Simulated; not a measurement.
Step 3 of the relaxation of N interstitial in fcc Cu, charge 0: positions (Å) and forces (eV/Å). Method: PBE, PAW (plane waves to 420 eV). 6×6×6 shifted k-points, no spin polarisation. The relaxation began from host sites. No random moves were made, so the site's symmetry is held. Other starts of this defect can end lower.

```
33
Lattice="7.2600 0.0000 0.0000 0.0000 7.2600 0.0000 0.0000 0.0000 7.2600" Properties=species:S:1:pos:R:3:forces:R:3 pbc="T T T"
Cu    -0.0247    -0.0247    -0.0247    0.0111    0.0111    0.0111
Cu    -0.1022     1.8150     1.8150   -0.2387    0.0000    0.0000
Cu     1.8150    -0.1022     1.8150    0.0000   -0.2387    0.0000
Cu     1.8150     1.8150    -0.1022    0.0000    0.0000   -0.2387
Cu    -0.0247    -0.0247     3.6547    0.0111    0.0111   -0.0111
Cu    -0.0156     1.8150     5.4450   -0.0264    0.0000    0.0000
Cu     1.8150    -0.0156     5.4450    0.0000   -0.0264    0.0000
Cu     1.8150     1.8150     3.7322    0.0000    0.0000    0.2387
Cu    -0.0247     3.6547    -0.0247    0.0111   -0.0111    0.0111
Cu    -0.0156     5.4450     1.8150   -0.0264    0.0000    0.0000
Cu     1.8150     3.7322     1.8150    0.0000    0.2387    0.0000
Cu     1.8150     5.4450    -0.0156    0.0000    0.0000   -0.0264
Cu    -0.0247     3.6547     3.6547    0.0111   -0.0111   -0.0111
Cu    -0.0010     5.4450     5.4450   -0.0036    0.0000    0.0000
Cu     1.8150     3.6456     5.4450    0.0000    0.0264    0.0000
Cu     1.8150     5.4450     3.6456    0.0000    0.0000    0.0264
Cu     3.6547    -0.0247    -0.0247   -0.0111    0.0111    0.0111
Cu     3.7322     1.8150     1.8150    0.2387    0.0000    0.0000
Cu     5.4450    -0.0156     1.8150    0.0000   -0.0264    0.0000
Cu     5.4450     1.8150    -0.0156    0.0000    0.0000   -0.0264
Cu     3.6547    -0.0247     3.6547   -0.0111    0.0111   -0.0111
Cu     3.6456     1.8150     5.4450    0.0264    0.0000    0.0000
Cu     5.4450    -0.0010     5.4450    0.0000   -0.0036    0.0000
Cu     5.4450     1.8150     3.6456    0.0000    0.0000    0.0264
Cu     3.6547     3.6547    -0.0247   -0.0111   -0.0111    0.0111
Cu     3.6456     5.4450     1.8150    0.0264    0.0000    0.0000
Cu     5.4450     3.6456     1.8150    0.0000    0.0264    0.0000
Cu     5.4450     5.4450    -0.0010    0.0000    0.0000   -0.0036
Cu     3.6547     3.6547     3.6547   -0.0111   -0.0111   -0.0111
Cu     3.6310     5.4450     5.4450    0.0036    0.0000    0.0000
Cu     5.4450     3.6310     5.4450    0.0000    0.0036    0.0000
Cu     5.4450     5.4450     3.6310    0.0000    0.0000    0.0036
N      1.8150     1.8150     1.8150    0.0000    0.0000    0.0000
```

The cell's energy here lies 0.013 eV above the relaxed end, reached after 5 steps.
